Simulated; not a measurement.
Band offsets of BeSe less GaP at a (110) junction, both in the zinc blende type on the lattice of GaP, plain interfaces, from a 7/7 superlattice relaxed at PBE. Every level ran on that geometry; hybrids on coarser meshes.

Levels used, each named beside its values: PBE (plane waves to 420 eV, PAW); HSE06 (plane waves to 420 eV, PAW). Geometries and values that name no level are of the first. Spin–orbit coupling is left out; PBE gaps are too small against experiment. Its k-point mesh 6×5×1, Fermi–Dirac width 0.01 eV. HSE06 ran on meshes of its own (5×4×5, 5×4×6, 4×3×1); its edges and gaps are taken over the mesh and over extra points off it, mostly where PBE has its edges.

```json
[
 {"level": "PBE", "valence offset (eV)": "-0.50", "conduction offset (eV)": "+0.39", "alignment": "type I"},
 {"level": "HSE06 edges, PBE line-up", "valence offset (eV)": "___", "conduction offset (eV)": "___", "alignment": "___"},
 {"level": "HSE06", "valence offset (eV)": "___", "conduction offset (eV)": "___", "alignment": "–"}
]
```

Complete the blanks.


- HSE06 edges, PBE line-up, valence offset (eV): -0.63
- HSE06 edges, PBE line-up, conduction offset (eV): +0.33
- HSE06 edges, PBE line-up, alignment: type I
- HSE06, valence offset (eV): -0.58
- HSE06, conduction offset (eV): +0.38

Against the last row, PBE's valence offset differs by +0.08 eV and its conduction offset by +0.01 eV (PBE less that row).
